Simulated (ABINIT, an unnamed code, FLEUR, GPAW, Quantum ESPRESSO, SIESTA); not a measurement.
Code comparison for LiTaF6 (R-3, 8 atoms in the cell)

Self-consistent single point.

```
LiTaF6
1.0
    2.58467     1.49226     4.52600
   -2.58467     1.49226     4.52600
    0.00000    -2.98452     4.52600
Li Ta F
1 1 6
Cartesian
  0.00000   0.00000   6.78900
  0.00000   0.00000   0.00000
  1.04494  -1.23392   7.94778
 -1.04494   1.23392   5.63022
  0.54614   1.52191   7.94778
 -0.54614  -1.52191   5.63022
 -1.59108  -0.28798   7.94778
  1.59108   0.28798   5.63022
```

Shared settings, as the unnamed code writes them: kpoints.mp_grid.grid = 1 1 1; scf.occupations.method = fixed. Potentials and cutoffs stand in the table.

```csv
code,model,pressure (GPa),largest force (eV/Å),cutoff
Quantum ESPRESSO,"PBEsol, GBRV 1.5 ultrasoft (PBESOL) pseudopotentials",1.69,0.378,40 Ry
unnamed code,"PBEsol, PAW files made with PBE",1.44,0.456,default
FLEUR,"PBEsol, all-electron FLAPW (FLEUR), scalar-relativistic valence",–,0.538,Kmax 4.7 1/bohr
ABINIT,"PBEsol, norm-conserving pseudopotentials (PseudoDojo nc-sr-04 PBEsol standard)",0.87,0.566,42 Ha
GPAW,"PBEsol, GPAW PAW datasets PBEsol (made by gpaw-setup)",–,0.405,950 eV
SIESTA,"GGA PBEsol, numerical atomic orbitals DZP, PseudoDojo PBEsol standard norm-conserving potentials (rewritten from UPF to PSML)",1.39,0.426,grid 400 Ry
```

A dash marks a value that a program does not give, or that is left out as unsure.

On the unnamed code's run: spin-orbit coupling is off.

The spread over the programs that give each value: pressure within 0.82 GPa; largest force within 0.188 eV/Å.

SIESTA uses small atom-centred bases, whose incompleteness enters pressures, forces and empty levels differently from a plane-wave cutoff. FLEUR treats all electrons, but the usual bases taken here (sphere radii, linearisation, local orbitals, empty states) were not tested for convergence, so the values are no reference for the others. The unnamed code's pressure is given at a fixed set of plane waves, as the other plane-wave codes print theirs; with its correction for the finite basis it is 1.88 GPa (the shift of 0.44 GPa shows how far the cutoff is from converged). The pressure of GPAW is left out: its cutoff lies under the one at which its stress was checked. In the force vectors, FLEUR (by 0.258), ABINIT (by 0.193) and SIESTA (by 0.553) lie more than 0.08 eV/Å from the median of the plane-wave programs.

On the base mesh (6 6 6) the same programs gave: the unnamed code pressure -0.40 GPa, gap on the mesh 6.453 eV; Quantum ESPRESSO pressure -0.19 GPa, gap on the mesh 6.424 eV; ABINIT pressure -0.93 GPa; SIESTA pressure -0.67 GPa.

The values differ from the base mesh's, so the mesh still matters here: the table compares the programs at equal settings.

The starting cell comes from a database of computed structures (which also holds hypothetical and non-ambient phases and stackings), without a prior relaxation at this level.

Left out of this page: CP2K (on another mesh).

Keys are those of the unnamed code.
